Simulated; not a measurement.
Base system: La2O3 (space group P-3m1, No. 164; a = 3.906 Å, c = 6.040 Å).

Now apply this change: full substitution O → Se, then cell and atoms are relaxed.

Levels (PAW): PBEsol (420 eV, scalar-relativistic without spin-orbit coupling); r2SCAN (500 eV, spin-orbit coupling left out); HSE06 (420 eV, spin-orbit coupling left out).

One geometry, relaxed with PBEsol, under each level:

```json
[
 {"level": "PBEsol", "band gap": "1.68 eV", "lowest conduction level above the VBM at special points": "Γ 1.68 eV; M 1.76 eV; K 1.93 eV; A 2.12 eV", "pressure": "0.00 GPa"},
 {"level": "r2SCAN", "band gap": "2.11 eV", "lowest conduction level above the VBM at special points": "Γ 2.11 eV; M 2.21 eV; K 2.30 eV; A 2.54 eV", "pressure": "2.88 GPa"},
 {"level": "HSE06", "band gap": "?", "lowest conduction level above the VBM at special points": "?", "pressure": "–"}
]
```

Give the withheld HSE06 results.


- HSE06, band gap: 2.42 eV
- HSE06, lowest conduction level above the VBM at special points: Γ 2.42 eV; M 2.57 eV; K 2.69 eV

Single points use the geometry relaxed with PBEsol. Their cutoffs differ, which shifts pressures a little. No phonon test of stability was made. As relaxed here, La2Se3 is a hypothetical phase, not in the database extracts checked.
